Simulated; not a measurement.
Take AlN in the zinc blende structure (space group F-43m, No. 216; a = 4.403 Å) as the base.

The other end (x = 1) is GaN in the zinc blende structure (space group F-43m, No. 216): 11.76 Å³/atom, gap 1.54 eV; this end may not be an ambient phase.

Calculations: PBE (PAW; 420 eV plane waves; no spin-orbit coupling).

Before the change:

| Item | Result |
|---|---|
| Valence-band top at Γ | 0.00, 0.00, 0.00 eV |
| Band gap | 3.31 eV |
| Electron mass | 0.53 mₑ along k, 0.33 mₑ across (at X) |
| Volume per atom | 10.67 Å³ |

One thing is altered: a fraction x = 0.25 of the Al sites is given to Ga, ordered in a cell of 8 atoms (starting symmetry R3m) and fully relaxed.

Starting cell:

```xyz
8
Lattice="-2.2202 0.0000 -2.2202 -2.2202 2.2202 0.0000 4.4404 6.6606 -6.6606" Properties=species:S:1:pos:R:3 pbc="T T T"
N     -3.3303     3.3303    -3.3303
N      1.1101     3.3303    -3.3303
N      1.1101     5.5505    -5.5505
N      1.1101     7.7708    -7.7708
Al     0.0000     0.0000     0.0000
Al     0.0000     2.2202    -2.2202
Ga     0.0000     4.4404    -4.4404
Al     0.0000     6.6606    -6.6606
```

What does the calculation give for the valence-band top at Γ, band gap, electron mass and volume per atom after the change?

The valence-band top at Γ (three highest levels, from the VBM) becomes 0.00, 0.00, -0.31 eV (base: 0.00, 0.00, 0.00 eV); the band gap falls by 0.36 eV to 2.95 eV; the electron mass becomes 0.26 mₑ along c, 0.24 mₑ across (at Γ) (base: 0.53 mₑ along k, 0.33 mₑ across (at X)); the volume per atom increases by 0.27 Å³ to 10.94 Å³.

Each cell is one ordered arrangement of few atoms, which overstates ordering effects compared with a random alloy. Masses are band curvatures over ±0.01 Å⁻¹ around the edge. Along k means along the line from Γ to the band edge. Stability against distortions was not tested. This is not the structure that AlN has at room temperature and ambient pressure. This is not the structure that GaN has at room temperature and ambient pressure.
